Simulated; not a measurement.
Rock-salt ZnSe (model structure)

Calculation: PBEsol (plane waves, PAW).

Numerical settings: plane-wave cutoff 500 eV, 14×14×14 k mesh, Fermi–Dirac smearing 0.05 eV, scalar-relativistic PAW data made under PBE.

Cell (relaxed at this level):

```cif
data_SeZn
_chemical_formula_sum 'Zn1 Se1'
_space_group_name_H-M_alt 'P 1'
_space_group_IT_number 1
_cell_length_a 3.72651
_cell_length_b 3.72651
_cell_length_c 3.72651
_cell_angle_alpha 60.000
_cell_angle_beta 60.000
_cell_angle_gamma 60.000
loop_
_space_group_symop_operation_xyz
  'x, y, z'
loop_
_atom_site_label
_atom_site_type_symbol
_atom_site_fract_x
_atom_site_fract_y
_atom_site_fract_z
_atom_site_occupancy
Zn1 Zn 0.00000 0.00000 0.00000 1
Se1 Se 0.50000 0.50000 0.50000 1
```

```json
{
  "band_gap": "none"
}
```

Note: the relaxation could raise the start's symmetry but not lower it, so the cell can be a saddle point.

Spin–orbit coupling is not included.

The computed numbers hold no vibrational or temperature effects.

The result took very roughly 30 core-seconds.

A model structure was made by putting elements into a prototype or built by hand; it is no filed structure, need not be a known phase, and can be a saddle point held by its symmetry.
